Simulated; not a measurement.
Starting geometry of a relaxation of a model of amorphous W$_{16}$Si$_{32}$, as a machine-learned potential (CHGNet) left it. It is a model cell: composition and starting density were chosen by hand, and all elements were melted together.

```
CELL_PARAMETERS angstrom
      8.93760     0.00000     0.00000
      0.00000     8.93760     0.00000
      0.00000     0.00000     8.93760
ATOMIC_POSITIONS crystal
  W  0.67597 0.48425 0.10764
  W  0.62967 0.81151 0.28193
  W  0.26373 0.57608 0.79659
  W  0.85277 0.30038 0.89819
  W  0.96316 0.94677 0.26195
  W  0.82878 0.99737 0.75012
  W  0.01151 0.72623 0.64467
  W  0.13804 0.41667 0.26990
  W  0.49620 0.45667 0.60152
  W  0.12967 0.13524 0.83201
  W  0.19836 0.29684 0.55086
  W  0.43542 0.05140 0.88993
  W  0.44643 0.28292 0.31039
  W  0.57651 0.01717 0.55061
  W  0.43939 0.76658 0.01974
  W  0.14396 0.69067 0.08710
  Si 0.23950 0.57841 0.51177
  Si 0.62323 0.22651 0.74872
  Si 0.71154 0.08777 0.29854
  Si 0.34083 0.74196 0.28910
  Si 0.05652 0.69329 0.35578
  Si 0.41387 0.00187 0.31795
  Si 0.80762 0.57480 0.85860
  Si 0.49568 0.73780 0.54057
  Si 0.05148 0.00042 0.54527
  Si 0.92572 0.05160 0.00928
  Si 0.86392 0.49147 0.33202
  Si 0.37186 0.49922 0.11236
  Si 0.53852 0.55129 0.86593
  Si 0.60181 0.21537 0.06781
  Si 0.92077 0.23037 0.61549
  Si 0.68296 0.28150 0.48115
  Si 0.35358 0.30691 0.79726
  Si 0.66733 0.94803 0.03251
  Si 0.01866 0.45371 0.71400
  Si 0.85780 0.69933 0.14347
  Si 0.59514 0.83057 0.78140
  Si 0.76578 0.57856 0.56995
  Si 0.80683 0.85280 0.49712
  Si 0.29427 0.22921 0.07233
  Si 0.17244 0.13494 0.31541
  Si 0.10795 0.41450 0.98068
  Si 0.54426 0.54807 0.34153
  Si 0.94929 0.79340 0.90675
  Si 0.89500 0.27120 0.17917
  Si 0.30753 0.03996 0.62149
  Si 0.22634 0.85002 0.82355
  Si 0.20712 0.96897 0.07601
```

These are PBE, scalar-relativistic without spin-orbit coupling (plane waves to 420 eV, PAW) values and carry that method's errors. Sampling: one k-point at (1/4, 1/4, 1/4); Fermi-Dirac width 0.1 eV; no spin polarisation. One k-point is coarse where levels lie close to the Fermi energy, as here: forces can move by some tenths of an eV/Å on a denser mesh. The cell may change its volume and shape.

Bonds are counted up to W-W 3.54 Å, W-Si 3.12 Å, Si-Si 2.70 Å.

Task: What does the relaxation do?

Result: The energy falls by 87 meV/atom in 34 steps, and the largest force component goes from 1.31 to 0.012 eV/Å. The run converged. The volume changes by +0.4 %, to 717.0 Å³ (the energy change holds a step of up to some meV/atom where a fresh plane-wave basis is taken at the new cell). Stress components of up to 0.0 GPa stay. Mean coordination at one set of cut-offs (metal atoms count anions alone where O, N, F or Cl are present): W 11.81 to 11.88, Si 7.22 to 7.06.

Task: Which 12 atoms move most, and how (Å, apart from the cell's own change and a common shift)?

Result: 
| atom | dx | dy | dz |
|---|---|---|---|
| Si20 | -1.15 | 0.49 | 1.03 |
| Si27 | -1.48 | 0.39 | 0.10 |
| Si43 | -1.16 | 0.49 | -0.66 |
| Si21 | -0.74 | -0.93 | 0.06 |
| Si45 | 0.24 | 1.07 | -0.21 |
| Si40 | 0.50 | -0.23 | 0.55 |
| Si28 | 0.03 | -0.16 | -0.69 |
| W13 | 0.66 | 0.24 | 0.09 |
| Si46 | -0.26 | -0.54 | -0.33 |
| Si44 | 0.63 | 0.04 | -0.21 |
| W11 | 0.46 | -0.42 | -0.22 |
| Si47 | 0.55 | 0.13 | 0.00 |
